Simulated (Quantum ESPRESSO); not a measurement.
Output of a Quantum ESPRESSO run (abridged):

```
     file Fe.pbe-n-rrkjus_psl.1.0.0.UPF: wavefunction(s)  3D renormalized

     Message from routine setup:
     using ibrav=0 with symmetry is DISCOURAGED, use correct ibrav instead
     G-vector sticks info
     --------------------
     sticks:   dense  smooth     PW     G-vecs:    dense   smooth      PW
     Sum        1589    1047    407                21989    11875    2857

     bravais-lattice index     =            0
     lattice parameter (alat)  =       9.1249  a.u.
     unit-cell volume          =     216.2723 (a.u.)^3
     number of atoms/cell      =            3
     number of atomic types    =            2
     number of electrons       =        20.00
     number of Kohn-Sham states=           14
     kinetic-energy cutoff     =      55.0000  Ry
     charge density cutoff     =     330.0000  Ry
     scf convergence threshold =      1.0E-10
     mixing beta               =       0.3000
     number of iterations used =            8  plain     mixing
     Exchange-correlation= PBESOL
                           (   1   4  10   8   0   0   0)

     crystal axes: (cart. coord. in units of alat)
               a(1) = (  -0.278221   0.278221   0.919340 )
               a(2) = (   0.278221  -0.278221   0.919340 )
               a(3) = (   0.278221   0.278221  -0.919340 )

     reciprocal axes: (cart. coord. in units 2 pi/alat)
               b(1) = (  0.000000  1.797134  0.543868 )
               b(2) = (  1.797134  0.000000  0.543868 )
               b(3) = (  1.797134  1.797134  0.000000 )

     ./Fe.pbe-n-rrkjus_psl.1.0.0.UPF
     Pseudo is Ultrasoft + core correction, Zval =  8.0
     Using radial grid of 1191 points,  6 beta functions with:
     Q(r) pseudized with 0 coefficients

     ./Si.pbe-n-rrkjus_psl.1.0.0.UPF
     Pseudo is Ultrasoft + core correction, Zval =  4.0
     Using radial grid of 1141 points,  6 beta functions with:
     Q(r) pseudized with 0 coefficients

     atomic species   valence    mass     pseudopotential
     Fe                8.00    55.84500     Fe( 1.00)
     Si                4.00    28.08500     Si( 1.00)

     Starting magnetic structure
     atomic species   magnetization
     Fe              0.500
     Si              0.000

      8 Sym. Ops. (no inversion) found

   Cartesian axes

     site n.     atom                  positions (alat units)
         1        Fe     tau(   1) = (   0.0000000   0.0000000   0.6348265  )
         2        Fe     tau(   2) = (   0.0000000   0.0000000   1.2142094  )
         3        Si     tau(   3) = (   0.0000000   0.0000000   0.0000000  )

     number of k points=    59  Gaussian smearing, width (Ry)=  0.0073
                       cart. coord. in units 2pi/alat
        k(    1) = (   0.0000000   0.0000000   0.0000000), wk =   0.0019531
        k(    2) = (   0.2246417   0.2246417   0.0000000), wk =   0.0078125
        k(    3) = (   0.4492834   0.4492834   0.0000000), wk =   0.0078125
   [... 56 lines left out ...]

     Dense  grid:    21989 G-vectors     FFT dimensions: (  54,  54,  54)

     Smooth grid:    11875 G-vectors     FFT dimensions: (  45,  45,  45)

     Initial potential from superposition of free atoms

     starting charge      19.9984, renormalised to      20.0000

     Self-consistent Calculation

     iteration #  1     ecut=    55.00 Ry     beta= 0.30
     Davidson diagonalization with overlap
     ethr =  1.00E-02,  avg # of iterations =  2.3

     Threshold (ethr) on eigenvalues was too large:
     Diagonalizing with lowered threshold

     Davidson diagonalization with overlap
     ethr =  8.86E-04,  avg # of iterations =  3.7

     total energy              =    -133.15486575 Ry
     estimated scf accuracy    <       0.26542203 Ry

     total magnetization       =     4.06 Bohr mag/cell
     absolute magnetization    =     4.29 Bohr mag/cell

     iteration #  2     ecut=    55.00 Ry     beta= 0.30
     Davidson diagonalization with overlap
     ethr =  1.33E-03,  avg # of iterations =  2.0

     total energy              =    -133.17494663 Ry
     estimated scf accuracy    <       0.26224226 Ry

     total magnetization       =     3.73 Bohr mag/cell
     absolute magnetization    =     3.97 Bohr mag/cell

     iteration #  3     ecut=    55.00 Ry     beta= 0.30
     Davidson diagonalization with overlap
     ethr =  1.31E-03,  avg # of iterations =  1.2

     total energy              =    -133.18499912 Ry
     estimated scf accuracy    <       1.16601199 Ry

     total magnetization       =     3.46 Bohr mag/cell
     absolute magnetization    =     3.72 Bohr mag/cell

   [... 18 blocks of this kind left out ...]

     iteration # 22     ecut=    55.00 Ry     beta= 0.30
     Davidson diagonalization with overlap
     ethr =  3.81E-12,  avg # of iterations =  4.6

     total energy              =    -133.28064639 Ry
     estimated scf accuracy    <          1.7E-10 Ry

     total magnetization       =     2.33 Bohr mag/cell
     absolute magnetization    =     2.61 Bohr mag/cell

     iteration # 23     ecut=    55.00 Ry     beta= 0.30
     Davidson diagonalization with overlap
     ethr =  8.64E-13,  avg # of iterations =  2.7

     Magnetic moment per site  (integrated on atomic sphere of radius R)
     atom   1 (R=0.200)  charge=  6.3219  magn=  1.1371
     atom   2 (R=0.200)  charge=  6.2959  magn=  1.2908
     atom   3 (R=0.200)  charge=  1.9178  magn= -0.0525

     End of self-consistent calculation

     Number of k-points >= 100: set verbosity='high' to print the bands.

     the Fermi energy is    14.3756 ev

!    total energy              =    -133.28064639 Ry
     estimated scf accuracy    <          1.9E-11 Ry
     smearing contrib. (-TS)   =      -0.00073124 Ry
     internal energy E=F+TS    =    -133.27991515 Ry

     The total energy is F=E-TS. E is the sum of the following terms:
     one-electron contribution =      11.28237715 Ry
     hartree contribution      =      19.30755733 Ry
     xc contribution           =     -67.36292914 Ry
     ewald contribution        =     -96.50692050 Ry

     total magnetization       =     2.33 Bohr mag/cell
     absolute magnetization    =     2.61 Bohr mag/cell

     convergence has been achieved in  23 iterations

     Forces acting on atoms (cartesian axes, Ry/au):

     atom    1 type  1   force =     0.00000000   -0.00000000   -0.02596776
     atom    2 type  1   force =     0.00000000    0.00000000    0.01882263
     atom    3 type  2   force =     0.00000000    0.00000000    0.00714513

     Total force =     0.032858     Total SCF correction =     0.000007

          total   stress  (Ry/bohr**3)                   (kbar)     P=      -54.38
  -0.00034489  -0.00000000  -0.00000000          -50.74       -0.00       -0.00
  -0.00000000  -0.00034489  -0.00000000           -0.00      -50.74       -0.00
  -0.00000000  -0.00000000  -0.00041917           -0.00       -0.00      -61.66

   JOB DONE.
```

Task: Reconstruct the input of this run.

Result: Other spellings and defaults could give the same log, and not every line can be read from it. The input that was run (DFT, PBEsol, plane waves, PSlibrary ultrasoft (PBE) pseudopotentials):

```fortran
&CONTROL
 calculation = 'scf',
 prefix = 'pwscf',
 outdir = './tmp/',
 pseudo_dir = './',
 tprnfor = .true.,
 tstress = .true.,
/
&SYSTEM
 ibrav = 0,
 nat = 3,
 ntyp = 2,
 ecutwfc = 55,
 ecutrho = 330,
 occupations = 'smearing',
 smearing = 'gaussian',
 degauss = 0.0073499,
 nspin = 2,
 starting_magnetization(1) = 0.500,
 input_dft = 'pbesol',
/
&ELECTRONS
 conv_thr = 1.0d-10,
 mixing_beta = 0.3,
/
ATOMIC_SPECIES
Fe    55.8450  Fe.pbe-n-rrkjus_psl.1.0.0.UPF
Si    28.0850  Si.pbe-n-rrkjus_psl.1.0.0.UPF
ATOMIC_POSITIONS {crystal}
Fe    0.34526200    0.34526200    0.00000000
Fe    0.66037000    0.66037000    0.00000000
Si    0.00000000    0.00000000    0.00000000
K_POINTS {automatic}
8 8 8  0 0 0
CELL_PARAMETERS {angstrom}
  -1.34344300     1.34344300     4.43921200
   1.34344300    -1.34344300     4.43921200
   1.34344300     1.34344300    -4.43921200
```

The starting cell comes from a database of computed structures (which also holds hypothetical and non-ambient phases and stackings), without a prior relaxation at this level. Its lattice was rescaled by up to half a per cent. One atom was moved a little off its site on purpose. The magnetic order is the one reached from the typed start; others were not searched systematically. With a pressure of about -5 GPa the cell is away from its equilibrium volume at this level.
